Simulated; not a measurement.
**What Si → Ru does to Si**

Base system: Si (space group Ia-3, No. 206; a = 6.659 Å).

Perturbation: Ru takes the place of Si on all its sites; the structure is relaxed again.

Calculations: PBE, PAW, 420 eV (no spin-orbit coupling). Settings: 10×10×10 k-points, 0.05 eV Fermi–Dirac smearing.

```csv
quantity,base,changed,shift
volume per atom,18.45 Å³,17.49 Å³,-0.96 Å³
density,2.53 g/cm³,9.59 g/cm³,+7.066 g/cm³
lattice parameter a,6.659 Å,6.541 Å,-0.1172 Å
space group,Ia-3 (No. 206),Ia-3 (No. 206),–
band gap,zero,zero,–
```

Final structure:

```
Ru
1.0
   -3.27072     3.27072     3.27072
    3.27072    -3.27072     3.27072
    3.27072     3.27072    -3.27072
Ru
8
Direct
  0.23366   0.23366   0.23366
  0.50000   0.00000   0.26634
  0.26634   0.50000   0.00000
  0.00000   0.26634   0.50000
  0.76634   0.76634   0.76634
  0.50000   0.00000   0.73366
  0.73366   0.50000   0.00000
  0.00000   0.73366   0.50000
```

No phonon test of stability was made. As relaxed here, Ru is a hypothetical phase, not in the database extracts checked. All final runs are without spin polarisation. This is not the structure that Si has at room temperature and ambient pressure. A zero or small gap of Si can be the functional's error rather than a property of the material.
